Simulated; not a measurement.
# Ti on the 1x1 (110) surface of bcc Ta, one in a 2x2 cell, started at the site 'bridge Ta-Ta (span 2.9 Å)'

These are PBE (plane waves to 420 eV, PAW) values and carry that method's errors.

Model: 17-atom slab, 6.8 Å thick at the start under the adsorbate (thin: gaps and levels are the slab's own), 5x5x1 mesh, Fermi-Dirac 0.1 eV, dipole correction, 8 atoms held, the rest relaxed; symmetry of the start imposed; spin-polarised, no spin-orbit, no U, no dispersion correction. At the end it has two close Ta neighbours at 2.55 Å and two more at 3.33 Å. The symmetry keeps it from sliding off the bridge, so this needn't be a minimum. In PBE this state lies 0.35 eV over the lowest of the starts that converged ('bridge Ta-Ta (span 3.3 Å)').

```
Property                                                                                                                   Value
--------------------------------------------------------------------------------------  ----------------------------------------
adsorption energy against an atom of hcp Ti                                                                              0.98 eV
work function of the top face                                                                                            3.00 eV
change of the work function                                                                                             -1.77 eV
change of the step from the bottom to the top vacuum level, against the clean slab                                      -1.71 eV
energy released by relaxation                                                                                            1.78 eV
height of the binding atom over the mean of the host atoms within 0.3 Å of the top one                                   2.026 Å
magnetic moment of the cell                                                                                              1.43 μB
nearest host atoms of the binding atom                                                  Ta at 2.55 Å, Ta at 2.55 Å, Ta at 3.33 Å
largest move of a host atom                                                                                               0.14 Å
cost                                                                                                     roughly 50 core-minutes
```

A negative adsorption energy means that the adsorbate is more stable on the surface than in its reference.
